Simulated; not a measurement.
Amorphous carbon, 512 atoms, cooled at 50 K/ps under 10 GPa

Prepared with LCBOP (C.lcbop) in LAMMPS: heated to 4700 K at 1.8 g/cm3, cooled to 500 K at 50 K/ps under 10 GPa, released and minimised. Geometry as solved with PBE, support functions at accuracy medium on the grid of 420 eV (unnamed code).

The relaxation was stopped after a set number of steps, with force components up to 1.626 eV/Å left.

```xyz
512
Lattice="16.74 0.00 0.00 0.00 16.74 0.00 0.00 0.00 16.74" Properties=species:S:1:pos:R:3 pbc="T T T"
C     16.24     3.14     6.25
C      0.88     3.39     6.63
C      2.01     3.68     5.87
C      6.11     1.26     2.07
C     15.50    14.84     4.37
C      3.31     4.18     6.47
C     16.49     6.01     4.45
C      2.03     1.91     8.28
C     15.88     0.72     6.99
C     15.79     2.08     7.18
C      1.33     3.06     8.01
C      3.36     1.85     8.81
C      1.85    17.23     8.12
C      1.50    16.36     9.23
C     15.18     2.38     8.57
C     16.34     5.65     9.62
C     16.32     0.99    10.36
C      0.67    16.76    10.49
C      5.00    13.48     8.59
C      2.99    14.35     9.75
C      1.89    15.87    17.17
C      2.60    17.05    16.69
C     15.72     4.66    13.75
C     15.19     3.14    15.96
C     15.69    17.17    16.91
C     16.60     1.32     0.77
C     16.36     4.09    15.91
C      0.77     3.42    16.27
C      2.55     5.47     2.57
C      1.62     5.00     1.66
C     16.59     3.43     2.23
C     17.03     4.75     2.22
C     16.26     5.76     2.97
C      2.07     9.13     3.52
C      2.43     8.43     2.34
C      4.09    10.35     7.21
C      2.06     8.63     4.86
C      1.97     7.17     4.94
C      1.46     9.35     5.91
C      3.26    11.32     6.71
C     15.32     8.66    11.44
C     16.53     7.62     8.48
C      3.75     7.93     6.92
C      3.82     8.26     9.54
C     17.27     6.60     9.09
C      1.86     6.52     9.57
C     17.05     8.92     8.16
C     14.03     5.36     9.91
C     16.63     4.35     9.52
C      3.78     4.86    12.42
C      3.33     7.13    12.06
C      2.70     8.39    11.65
C     16.97     6.42    14.76
C      3.51     7.44    15.23
C     11.57     6.00    11.59
C      1.02     7.01    15.83
C     14.65     2.86    17.27
C     13.79     1.70     0.72
C      2.12     7.70    15.23
C      1.86     9.04    14.87
C      3.50     6.27     1.82
C      3.71     7.68     2.09
C     14.35     6.33     1.36
C      1.67     8.59     1.06
C      1.71    10.55     3.35
C      5.39     9.32     5.61
C      5.48    10.61     3.53
C     16.56    11.35     5.48
C      4.31     9.15     6.38
C      6.17    10.25     4.81
C     14.68    12.33     7.86
C     17.30    13.51     6.31
C      1.48     8.83     7.28
C      2.20    12.61    11.35
C     15.75    12.61     8.82
C      1.19    12.70     7.32
C     16.99    11.28    10.53
C      1.57    11.29    11.19
C     15.13    13.44     9.98
C     14.77    12.35    10.99
C     13.43     4.64    10.90
C     16.91     7.10    13.42
C     11.09    11.50    10.42
C      4.12     8.59    14.53
C      0.50     8.50    13.07
C     16.11     9.28    12.48
C     16.02     6.61    12.42
C     14.10    13.18    13.98
C     14.78     7.24    17.17
C     15.98     8.98     1.48
C      3.82    13.37    15.58
C      4.04    12.23     2.29
C      2.02     9.66    16.97
C      6.16    10.18     2.40
C      1.04     9.78    15.84
C      2.87    11.33     4.06
C     16.36    11.29     1.70
C     15.86    13.53     4.37
C      2.04     3.75     4.39
C      1.72     2.50     3.66
C     16.47    12.80     5.45
C      1.08    10.76     5.62
C     16.42    13.07     3.08
C     16.35    16.63     5.89
C     12.73    13.10     6.68
C      1.11    14.78     6.40
C      0.94    16.10     6.06
C      2.23    16.51     6.82
C      2.64    12.56     7.17
C      3.24    13.77     7.08
C     13.91    17.17     9.76
C     15.25    17.66     9.22
C     15.90    11.47    11.35
C     17.13    15.60    13.07
C      1.10    16.08    11.77
C      2.43    15.57    11.71
C     15.42    13.63    13.70
C      1.28    15.37    14.16
C     16.01    15.80    16.95
C      0.59    15.40    16.60
C      3.26    12.23    14.88
C     17.17    13.43    15.11
C      0.77    14.66    15.39
C      0.67    14.06     2.59
C      4.23    11.36     3.40
C      2.83    12.89     2.44
C      3.45     0.93     4.87
C      2.47     5.02     3.95
C      4.70     1.35     4.19
C      5.49     2.40     4.68
C      7.76     1.90     4.98
C      9.08     3.42     3.88
C      5.71    15.69     6.38
C      2.12    15.06     8.86
C      4.82    16.78     6.61
C      5.38     3.26     5.78
C      0.78    16.63     2.62
C      4.55    16.31    10.22
C      4.34     3.22     6.86
C      8.37     4.10     9.55
C      4.70     0.99    10.60
C      3.65     1.89    10.23
C      1.28     3.86     9.16
C      2.26     4.05    10.21
C      3.40    15.55    10.59
C      3.76     3.47    12.18
C      3.18     3.09    10.89
C      3.43     5.90    17.20
C      4.61     2.71    13.12
C      4.89     3.08    14.59
C      2.11     1.60    16.54
C      2.97     2.66    16.05
C      4.00    16.90    16.43
C      4.95     1.27    16.53
C      4.35     2.39    15.78
C     12.31     9.81     3.08
C      6.21     0.92    17.36
C      8.87     5.46     2.30
C      2.14     3.86    16.21
C      6.82     2.39     4.08
C      7.03     2.27     2.60
C      3.51     5.55     6.14
C      7.85     5.92     1.32
C      6.14     6.49     4.12
C      4.36     2.15     7.75
C      4.27     6.56     6.83
C      2.80     5.98     4.98
C      6.55     8.72     5.06
C      6.24     4.51     5.65
C      5.54     6.41     7.42
C      6.36     5.38     6.92
C      7.30     7.85     8.40
C      8.63     4.20    10.95
C      8.48     5.52    11.33
C      2.75     7.44     9.01
C      2.52     8.01     7.65
C      2.27     5.45    10.56
C      4.48     7.02    12.85
C      5.18     8.21    13.55
C      5.62     9.15    12.42
C      2.32     5.01    17.05
C      6.65     6.04    15.99
C      2.99     5.80    11.68
C      1.68    10.41    12.24
C      4.16     6.64    16.17
C      5.86     7.33     1.06
C      5.58     6.76    16.58
C      9.54     8.66     1.09
C      8.00     3.01     1.90
C      8.77     4.01     2.66
C      4.84     8.27     1.59
C      7.09     7.06     1.67
C      7.48     9.43     2.32
C      7.25     8.05     2.74
C      5.73    14.10    16.86
C      6.75    15.08    14.91
C      6.62     7.77     3.92
C      7.76     8.57     6.01
C     11.57    10.72     2.30
C     10.18    10.93     2.65
C      7.32    11.23     4.92
C      8.56    10.53     4.72
C      9.85    10.92     4.10
C     10.47    12.26     4.65
C      5.91     7.58     8.22
C      4.93     8.55     8.64
C     17.18    12.49     8.39
C      3.88    11.83     9.98
C      3.47     9.10    10.63
C      4.03    10.51    10.77
C      2.97    12.92    10.22
C      8.38    10.25     9.10
C      4.86    10.01    11.67
C      3.20    10.41    16.72
C      2.54    12.32    13.65
C      3.15     9.65    14.59
C      1.50    11.30    13.40
C      1.61     8.98    12.29
C      3.27    10.93    15.35
C      8.65    14.75    12.93
C      8.63     9.72     1.62
C      9.00    12.13     0.69
C      4.60    12.06     0.96
C      4.70    13.15    16.75
C      2.49    15.15     1.47
C      3.13    16.05     2.47
C      4.52    16.17     2.67
C      5.31    15.07     3.00
C      5.77    14.21     3.77
C      7.64    14.30     6.79
C      2.35     1.26     3.93
C      2.14    16.87     3.04
C      2.50    11.24     5.42
C      4.67    13.77     7.24
C      5.49    14.24     6.15
C      5.90    14.26     9.35
C      4.92    12.13     9.13
C      5.71     1.95    12.67
C      3.44    16.97     6.03
C      2.64    13.21    12.58
C      9.11    10.05    13.01
C      9.34    10.06    11.52
C      2.89    14.63    12.74
C     10.04    16.56    11.25
C      8.36     9.79    10.49
C      9.96    12.91    12.27
C      2.68    15.10    14.06
C      3.57    14.69    15.20
C      5.14     9.71     1.41
C     16.50    12.76    14.20
C      4.42    15.73    15.83
C     10.27    17.17    12.58
C      8.54    15.98    13.62
C      7.45    16.21    14.45
C      1.98    13.89     2.09
C      5.12     0.74     2.96
C     10.09     1.13     4.47
C     10.34    16.60     5.19
C     10.29     5.19     4.62
C     11.47     4.49     4.08
C      5.96    13.53     4.99
C     12.92    16.03     5.35
C     11.50    15.97     5.80
C     12.09     6.12     8.94
C      2.31    14.95     7.34
C      8.58     2.81     8.99
C     12.99     4.10     8.00
C     11.53     4.24     7.74
C      9.77     2.36     8.38
C     10.32     1.32     9.26
C      7.69     1.82     9.60
C      7.17     1.84    10.95
C      6.93    16.25     9.36
C      7.32     1.97    14.75
C      5.86     1.53    11.30
C     13.01     3.24    11.12
C      7.09     2.06    13.26
C     11.92     2.75    14.35
C      7.17     3.34    15.34
C      7.86     3.94    16.39
C      9.78    16.67    13.84
C      7.30    17.06    16.73
C      8.54     2.99     0.53
C     11.49     3.66    15.24
C      8.46    16.05    17.16
C     11.96     2.34     2.50
C      9.73     6.56     2.77
C     10.49     6.57     4.01
C      9.07     4.48     4.88
C      7.91     4.67     5.65
C     11.75     9.15     4.26
C     10.88    10.17     4.99
C      7.76     5.35     6.84
C      8.61     5.80     7.82
C      5.92     5.38     4.53
C      9.60     7.83     7.56
C      8.17     5.39     9.10
C      8.77     7.24    12.98
C      9.90     6.49     7.78
C     11.10     5.66     8.11
C      7.91     2.28    12.16
C      9.13     3.07    11.74
C      8.03     6.30    10.18
C      7.66     7.61     9.85
C      6.56     6.16    14.56
C      5.86     5.15    13.92
C      4.77     5.61    13.10
C      9.69     7.85    13.85
C      6.00     3.90    14.62
C     11.02     5.88    14.07
C      7.40     7.77    13.00
C      6.47     7.48    13.94
C      7.51     5.29    16.83
C     10.52     7.09    14.68
C     10.53     7.55    16.03
C      9.85     8.76    16.40
C     11.58     7.54     4.37
C     13.10     5.59     1.51
C     10.09     7.48     1.61
C     10.96     6.88     0.53
C      9.21    11.10     1.57
C     10.07     9.53     6.06
C     11.86    12.99     1.37
C     12.09    11.63     1.30
C     10.13     9.22     7.48
C     11.06    12.05     9.11
C      8.77     9.35     5.49
C      7.14    12.59     5.10
C      8.12     7.98     7.27
C     11.43    11.55     5.32
C     11.52    13.39     8.72
C      8.92    14.07     7.53
C      9.00    12.76     8.13
C      9.57    10.28     8.25
C      5.05    10.03     8.33
C      5.90    11.07     8.85
C      7.46     8.74    10.74
C      6.88     8.65    12.04
C     13.57    11.88    11.55
C     12.48    12.66    12.12
C      9.52     9.18    14.06
C      9.49     9.70    15.38
C      8.12    13.61    13.55
C      8.80    11.21    13.72
C      4.40    10.61     0.73
C      8.40    11.93    16.11
C      7.32    13.75    14.69
C      9.77    14.32    12.14
C     14.47     9.18    15.52
C     16.59    10.31    16.13
C      7.50    12.97    15.86
C      7.13    13.80    17.03
C      5.74    15.19    15.92
C     10.45    13.94     3.02
C     10.59    13.69     1.72
C     11.17     1.24     3.53
C     10.12    13.65     4.27
C     13.12     1.39     1.97
C      8.05    13.64     5.55
C      7.12    15.66     6.62
C      7.79    12.64     8.86
C      6.79     1.15     7.38
C      5.34     1.14     7.31
C     10.81     2.99     7.56
C      7.61     1.09     6.20
C      8.08    16.50     6.05
C      5.68    15.65     9.62
C      7.20     0.83     8.79
C      7.29    11.28     8.98
C     11.77    14.98    10.74
C      7.96    15.27     9.32
C      7.27    13.94     9.27
C     10.45    15.20    11.37
C     10.35    16.55    15.30
C     11.20    12.34    11.69
C     10.94     1.68    12.61
C      8.93    12.49    13.14
C      9.34    13.57     0.95
C      9.73    16.76    16.78
C     10.24     1.11     0.88
C      8.34    14.61     0.64
C     13.28    13.42     1.46
C      7.38     0.68    15.28
C      9.06     2.02     4.40
C     10.96     1.27     2.10
C     12.36     1.27     4.42
C      0.80     2.09    16.75
C     17.46     6.79     4.85
C     13.17    16.91     4.11
C     15.35    15.81     5.43
C     12.45     2.24     5.53
C     13.18     3.35     5.08
C     11.83     2.10     6.92
C     12.83     1.77     7.90
C     13.74     2.87     8.10
C     15.50     7.29    11.25
C     15.13    15.36     8.31
C     15.82     3.14     9.71
C      9.84    16.89     9.85
C     10.44     2.72    11.77
C     11.60     1.69     9.88
C     13.92     2.50    11.90
C     15.32     2.89    12.11
C     16.36     5.15    14.89
C     14.42     1.35    14.05
C     15.46     3.31    13.52
C     12.13     1.89    13.39
C     13.52     1.61    12.92
C      9.85     2.44    16.96
C     14.11    11.65    16.21
C     14.99     2.53    14.63
C     15.18     3.40     1.85
C     13.75    12.72    15.36
C      0.72     2.39     2.62
C     10.69     3.14    16.21
C     13.08     4.48     2.37
C     11.89     3.76     2.85
C     13.24     5.86     5.40
C     12.85     7.11     4.79
C     17.14    10.88     2.91
C     14.45     3.51     4.29
C     15.54     3.83     5.22
C     14.52     5.87     6.26
C     15.06     7.28     8.63
C     12.59     4.71     5.01
C     13.43     5.43     8.54
C     14.41     6.23     7.62
C     16.29    10.05     8.47
C     15.08     6.44    10.01
C     10.68    10.21    11.01
C     11.75     6.81    10.23
C     12.12     8.13    10.39
C     11.66     2.69    10.86
C     12.72     9.33    12.28
C     11.65     9.13    11.38
C     12.92     5.55    11.93
C      9.21     6.13    12.36
C     10.62     5.82    12.59
C     13.26     8.53    13.40
C     13.36     7.18    13.78
C     11.77     5.13    14.99
C     12.61     5.95    15.83
C     13.41     6.95    15.22
C     14.17     7.88    16.02
C     14.33     3.86     2.85
C     15.19     6.49     2.59
C     12.11     6.08    17.25
C     13.82     8.04     4.21
C     15.10    10.41    16.17
C     15.55     8.96     2.82
C     14.14    10.26     5.16
C     15.60    12.36     2.11
C     16.02    10.05     3.58
C     15.51    10.48     4.83
C     14.85     7.77     3.34
C     11.69    13.92     7.30
C     14.23     8.59     8.69
C     11.78    14.29     9.62
C     14.30    10.99     7.60
C     16.69    11.38     9.12
C     14.88     9.85     8.30
C     15.62     5.33     5.36
C      9.31    15.78     8.97
C      9.84    15.22     7.82
C      9.99    11.66     8.22
C     14.14     9.39    10.94
C     15.94    10.78    12.74
C     13.67    10.43    12.01
C     13.71     6.03    12.88
C     15.16     5.59    12.84
C     13.37     8.79     9.85
C     14.07     9.46    14.19
C      8.87    11.00    15.18
C     16.11     7.77     0.76
C      0.67     7.58    17.10
C     16.02    10.25     0.75
C     13.25     9.43     4.20
C     13.54    11.74     0.86
C     14.25    12.39     1.91
C     13.57    10.85     6.35
C     12.54    11.84     6.14
C     14.52    15.94     2.22
C     15.50    15.43     3.04
C     17.05     1.13     2.10
C     14.76    15.31     0.84
C     14.00    13.40     7.25
C     13.52    16.89     2.73
C     14.04    15.62     6.06
C     11.12    15.13     6.98
C      9.15    14.41     5.08
C     14.38    14.77     7.25
C     15.51    16.71     8.15
C     14.87    14.82     9.71
C     14.01    15.87    10.37
C      9.17    15.82     5.39
C     12.76     1.13     9.25
C     13.08    13.67    13.05
C     13.38    14.98    12.61
C     13.00    15.41    11.32
C     16.00     2.37    10.90
C     14.59    10.38    13.21
C     15.73    15.01    13.22
C     14.49    15.74    13.25
C     14.28    16.73    14.36
C     11.47    15.83    15.41
C     12.70    15.33    15.60
C     13.75    16.43    15.61
C     14.30     0.60    16.66
C     16.92    11.52    13.61
C     16.89    15.36     2.62
C     13.88    14.32     0.53
C     13.33    14.03    15.97
```
